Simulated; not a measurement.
Here is the system:

```
MoS2
1.0
    3.10897     0.00000     0.00000
   -1.55448     2.69244     0.00000
    0.00000     0.00000    11.70802
Mo S
2 4
Direct
  0.66667   0.33333   0.25000
  0.33333   0.66667   0.75000
  0.66667   0.33333   0.61648
  0.33333   0.66667   0.38352
  0.33333   0.66667   0.11648
  0.66667   0.33333   0.88352
```

Level of theory: PBEsol+D3BJ, rigid bands (plane waves, PAW, scalar-relativistic). How the cell was made: cell and atoms relaxed with PBEsol+d3bj.

Q: Predict the electron conductivity mass (n e² τ/σ) at 300 K, by direction if it differs.

A: 0.56 (x), 0.56 (y), 0.46 (z) mₑ.

Q: And the band gap?

A: 0.52 eV at this level; semilocal functionals usually fall short of the measured gap, and the relaxed cell's layers lie closer together than in the real crystal, which narrows the indirect gap further.

Rigid bands, one relaxation time for all states, no polarons. Spin-orbit coupling is left out. Geometry: cell and atoms relaxed with PBEsol+D3(BJ).
